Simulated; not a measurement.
For TaN (model structure, started from the NbAs type, I4₁md, No. 109, 4 atoms in the cell), LDA (PAW) gives:

- lattice parameter a: 2.870 Å
- c axis length: 10.136 Å
- cohesive energy: 9.22 eV/atom
- band gap: 0.55 eV

Task: What does r²SCAN+rVV10 (PAW) give for the same quantities?

Result: 
- lattice constant a: 2.896 Å (goes up by 0.9 %)
- lattice parameter c: 10.216 Å (rises by 0.8 %)
- cohesive energy: 7.95 eV/atom (decreases by 1.27 eV/atom)
- band gap: 0.75 eV (increases by 0.20 eV)

Changes are worked out from the printed values.

Unless a cell is named, each level is at its own relaxed cell (LDA 10.43, r²SCAN+rVV10 10.71 Å³/atom).

Levels without +SOC leave out spin–orbit coupling, which shifts energies and cells of such heavy elements.

Levels without +SOC have no spin–orbit coupling; where heavier elements are present it shifts gaps, mostly down, and can invert bands. Density-functional gaps are differences of (generalised) Kohn–Sham levels.

The program's density-functional and Hartree–Fock values are scalar-relativistic unless marked +SOC, with PAW data made under PBE.

A model structure was made by putting elements into a prototype or built by hand; it is no filed structure, need not be a known phase, and can be a saddle point held by its symmetry.
